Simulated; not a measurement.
Functionals compared on the (100) surface of rock-salt TaC, W on all Ta sites of the second plane (bottom of the slab: a bare face, its two planes held), in the program (plane waves, PAW). The structure was relaxed with PBE; the other rows are single points on it. Cutoff 420 eV (500 eV for r2SCAN).

Model: 12-atom slab, 11.1 Å thick at the start, 12x12x1 mesh, Fermi-Dirac 0.1 eV, dipole correction, 4 atoms held, the rest relaxed; held to the start's symmetry, so lower structures may exist; no spin, no spin-orbit, no U. In PBE it lies 0.02 eV a 1x1 cell over the lowest computed structure of the same composition (W on all Ta sites of the top plane). These notes are the PBE run's.

```json
[
 {"functional": "PBE", "work function of the top face (eV)": "3.90", "rough cost of the single point": "–"},
 {"functional": "RPBE", "work function of the top face (eV)": "3.73", "rough cost of the single point": "very roughly 30 core-seconds"},
 {"functional": "r2SCAN", "work function of the top face (eV)": "?", "rough cost of the single point": "roughly 40 core-seconds"}
]
```

**Question.** What belongs in the gaps?

**Answer.** 
- r2SCAN, work function of the top face (eV): 3.87

The program is a code for electronic structure.
